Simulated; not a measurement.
The starting structures come from a database of crystals and need not be the phases stable at ambient conditions.

By PBEsol, the system below comes out a metal.

The ballistic (Sharvin) conductance counts the channels at the Fermi level: G/A = (e²/h) × channels of both spins per area.

Data:

```
Al
1.0
    4.89665     0.00000     0.00000
    0.00000     9.18599     0.00000
    2.44832     0.00000     1.41354
Al
4
Direct
  0.00000   0.00000   0.00000
  0.00000   0.50000   0.00000
  0.66667   0.25000   0.00000
  0.33333   0.75000   0.00000
```

The cell is taken as given; by PBEsol it stands under a pressure of 1.8 GPa.

The current flows along the normal of the first two printed cell vectors, the (110) plane of the conventional cell. No spin-orbit coupling; the value is a mean over 0.1 eV about the Fermi level.

### Question
Give the ballistic conductance per area that the program with PBEsol yields.

### Answer
1.3 × 10¹⁵ S/m² for both spins.
